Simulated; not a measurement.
We look at the formation energy of CoF2 (rutile, P4₂/mnm) from the elements. Reaction: Co (hcp) + F2 (gas) → CoF2 (rutile). A negative value means that the right-hand side lies lower. The value is per atom of the solid.

CoF2 (rutile, P4₂/mnm), 6 atoms in the cell; spin state with PBE: moments up on 1 and down on 1 atoms, net moment 0.0 μB a cell, k-point mesh 10×8×8 on the run's own vectors.
```xyz
6
Lattice="0.0000 0.0000 3.2146 3.3474 -3.3474 0.0000 3.3474 3.3474 0.0000" Properties=species:S:1:pos:R:3 pbc="T T T"
Co     0.0000     0.0000     0.0000
Co     3.3474     0.0000     1.6073
F      3.3474    -1.3178     0.0000
F      3.3474     1.3178     0.0000
F      1.3177     0.0000     1.6073
F      5.3771     0.0000     1.6073
```
Directions of the spins with PBE, in the order of the atoms (0 for none): + - 0 0 0 0.

Co (hcp, P6₃/mmc), 2 atoms in the cell; spin state with PBE: parallel moments, net moment 3.2 μB a cell, k-point mesh 30×30×16 on the run's own vectors. Conventional cell: a = b = 2.4934 Å, c = 4.0369 Å, α = β = 90.00°, γ = 120.00°.

An isolated F2 molecule (singlet) in a box of 11 × 11 × 13 Å.

Computed with an electronic-structure code (plane waves, PAW), the program's default PAW set, cutoff 420 eV, 500 eV for r2SCAN. The structures are at rest with PBE; other levels are single points on them, but for the rows marked own geometry. Neutral cells; Fermi-Dirac smearing of at most 0.10 eV in the solids, energies taken to zero width. The lattices are those relaxed with PBE, so at other levels the solids can be strained, which adds to the spread. A dispersion term (D3(BJ), or D4 for r2SCAN) was computed beside these levels and is taken off wherever the name lacks it. No zero-point or thermal terms. Cells are local rest points, mostly with their start's symmetry. No Hubbard U is applied. Spin states are those reached from the starting moments, not proven ground states. The state moves with the level: Co (hcp) has a net moment of 3.5 μB with r2SCAN+D4 and 3.2 μB with PBE. The state moves with the level: Co (hcp) has a net moment of 3.5 μB with r2SCAN (own geometry) and 3.2 μB with PBE.

Predict the value from PBE.

-1.72 eV/atom, for Co (hcp) + F2 (gas) → CoF2 (rutile).

What do the other levels give, and how wide is the spread?


| Level | value (eV/atom) | less PBE |
|---|---|---|
| PBE+D3(BJ) | -1.70 | 0.02 |
| r2SCAN+D4 | -2.26 | -0.54 |
| r2SCAN (own geometry) | -2.25 | -0.53 |

The levels shown span 0.56 eV/atom, from r2SCAN+D4 (-2.26) to PBE+D3(BJ) (-1.70).

The program is a code for electronic structure.
